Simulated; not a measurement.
Given:

```yaml
crystal:
  lattice:
    - [3.26428, 0.00000, 0.00000]
    - [0.00000, 3.26428, 0.00000]
    - [1.63214, -1.63214, 2.26129]
  atoms:
    - { symbol: Hf, position: [0.00000, 0.00000, 0.00000] }
    - { symbol: N, position: [0.50000, 0.50000, 0.00000] }
```

No spin polarisation.

Calculations: plane-wave PAW DFT at the PBE level (unnamed code 420 eV), no spin-orbit coupling. k-mesh 22×22×22 (Γ-centred); smearing 0.1 eV (Fermi–Dirac).

Q: Predict the pressure, band gap and space group.

A: 
- Pressure (mean of the normal stresses, compression positive): -5.8 GPa
- Band gap: zero
- Space group: I4/mmm (No. 139)

The cells carry an imposed strain or load. Whether these cells are dynamically stable was not tested. All final runs are without spin polarisation. The cell was made from HfN in the rock salt structure (space group Fm-3m, No. 225) by this change: biaxial strain +1.50 %, plane normal [001], relaxed out of plane.
